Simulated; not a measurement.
A computed series for BN: response to strain

The reference is BN in the zinc blende structure (space group F-43m, No. 216; a = 3.6057 Å). Axes: x, y, z lie along the cube axes.

Strains are applied to the cell and any free atomic positions relax; under biaxial strain the out-of-plane vector relaxes too.

The values are results of PBEsol (PAW, no spin-orbit coupling), not measurements.

```csv
variant,band gap,out-of-plane strain
base,4.30 eV,–
"biaxial strain −3.00 %, plane normal [001], relaxed out of plane",3.93 eV,+1.36 %
"biaxial strain −2.50 %, plane normal [001], relaxed out of plane",3.99 eV,+1.13 %
"biaxial strain −2.00 %, plane normal [001], relaxed out of plane",4.05 eV,+0.91 %
"biaxial strain −1.00 %, plane normal [001], relaxed out of plane",4.18 eV,+0.46 %
"biaxial strain −0.50 %, plane normal [001], relaxed out of plane",4.24 eV,+0.23 %
"biaxial strain +1.00 %, plane normal [001], relaxed out of plane",4.02 eV,-0.46 %
"biaxial strain +2.00 %, plane normal [001], relaxed out of plane",(withheld),(withheld)
"biaxial strain +2.50 %, plane normal [001], relaxed out of plane",3.64 eV,-1.16 %
"biaxial strain +3.00 %, plane normal [001], relaxed out of plane",3.52 eV,-1.40 %
```

Problem. Fill in the withheld entries from the trend.

Solution. 
- biaxial strain +2.00 %, plane normal [001], relaxed out of plane, band gap: 3.77 eV
- biaxial strain +2.00 %, plane normal [001], relaxed out of plane, out-of-plane strain: -0.93 %

No phonon test of stability was made.
